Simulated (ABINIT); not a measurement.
Input and output of a self-consistent single point for YCuO₂ (R-3m, 4 atoms in the cell) (ABINIT).

Computed with PBEsol, PAW (JTH v2.0 PBE PAW, files made for PBE) (plane waves; ABINIT).

```
YCuO2
1.0
    1.76533     1.01921     5.67273
   -1.76533     1.01921     5.67273
    0.00000    -2.03843     5.67273
Y Cu O
1 1 2
Direct
  0.50000   0.50000   0.50000
  0.00000   0.00000   0.00000
  0.10644   0.10644   0.10644
  0.89356   0.89356   0.89356
```

Reference input (self-consistent single point, DFT, LDA (PW92), plane waves, PAW (JTH v2.0 LDA PAW)): pseudos = [Y.LDA_PW-JTH.xml, Cu.LDA_PW-JTH.xml, O.LDA_PW-JTH.xml]; ecut = 60 Ry; pawecutdg = 120 Ry; pawxcdev = 0; occopt = 1; ngkpt = 6 6 6; nshiftk = 1; shiftk = 0 0 0; potentials = JTH v2.0 LDA PAW; nband = 25; kptopt = 1; nstep = 50. This run's input differs from it in these lines:

```diff
@@ -1,4 +1,4 @@
-# YCuO2, JTH v2.0 LDA PAW
+# YCuO2, JTH v2.0 PBE PAW
 pp_dirpath "./"
-pseudos "Y.LDA_PW-JTH.xml, Cu.LDA_PW-JTH.xml, O.LDA_PW-JTH.xml"
+pseudos "Y.GGA_PBE-JTH.xml, Cu.GGA_PBE-JTH.xml, O.GGA_PBE-JTH.xml"
 acell 11.3910031389 11.3910031389 11.3910031389
@@ -20,2 +20,3 @@
 pawxcdev 0
+ixc -116133
 occopt 1
```

Its files differ too (potentials: JTH v2.0 LDA PAW → JTH v2.0 PBE PAW).

Output (repeated stretches shortened):

```
--- !BeginCycle
solver: {iscf: 17, nstep: 50, nline: 4, wfoptalg: 10, }
tolerances: {tolvrs: 1.00E-11, }
...

     iter   Etot(hartree)      deltaE(h)  residm     nres2
 ETOT  1  -261.59196525089    -2.616E+02 3.901E+01 1.842E+02
 ETOT  2  -269.29507947221    -7.703E+00 7.110E-02 5.591E+02
 ETOT  3  -268.99899121473     2.961E-01 9.710E-02 1.147E+02
 ETOT  4  -268.97462642714     2.436E-02 2.206E-02 6.370E+01
 ETOT  5  -268.96104400415     1.358E-02 1.987E-02 2.012E+01
   [... 13 lines left out ...]
 ETOT 19  -268.94363123664     1.251E-12 2.122E-04 2.118E-10
 ETOT 20  -268.94363123664    -5.684E-14 1.420E-04 4.629E-10
 ETOT 21  -268.94363123664    -5.116E-13 1.154E-04 4.916E-11
 ETOT 22  -268.94363123665    -1.819E-12 7.575E-05 8.731E-13
 At SCF step   22       nres2   =  8.73E-13 < tolvrs=  1.00E-11 =>converged.

 Cartesian components of stress tensor (hartree/bohr^3)
  sigma(1 1)=  7.94115144E-05  sigma(3 2)=  5.38315920E-13
  sigma(2 2)=  7.94115134E-05  sigma(3 1)=  0.00000000E+00
  sigma(3 3)=  8.84241771E-05  sigma(2 1)=  0.00000000E+00

 ----iterations are completed or convergence reached----

 reduced coordinates (array xred) for    4 atoms
       0.500000000000      0.500000000000      0.500000000000
       0.000000000000      0.000000000000      0.000000000000
       0.106439000000      0.106439000000      0.106439000000
       0.893561000000      0.893561000000      0.893561000000
 cartesian forces (eV/Angstrom) at end:
    1      0.00000000000000     0.00000000000000    -0.00000000000000
   [... lines left out ...]
 Fermi (or HOMO) energy (hartree) =   0.18183   Average Vxc (hartree)=  -0.37559
 Fermi (or HOMO) energy (eV) =   4.94786   Average Vxc (eV)= -10.22023
   [... lines left out ...]
local_psp           : -2.10260439577595E+02
total_energy        : -2.68943631270987E+02
total_energy_eV     : -7.31832838721714E+03
...

-Cartesian components of stress tensor (GPa)         [Pressure= -2.4248E+00 GPa]
- sigma(1 1)=  2.33636702E+00  sigma(3 2)=  1.58377985E-08
- sigma(2 2)=  2.33636699E+00  sigma(3 1)=  0.00000000E+00
- sigma(3 3)=  2.60152867E+00  sigma(2 1)=  0.00000000E+00

 Calculation completed.
```

The run converged in 22 iterations. Against the reference run the pressure goes from -6.42 to -2.42 GPa, the force on each oxygen reverses direction along z (on the third atom from -0.099 to +0.090 eV/Å) and the gap on the mesh moves little (2.613 to 2.604 eV).

The starting cell comes from a database of computed structures (which also holds hypothetical and non-ambient phases and stackings), without a prior relaxation at this level. The potentials were made for another functional than the one used.

Cost on one core of a shared machine: roughly 4 min.
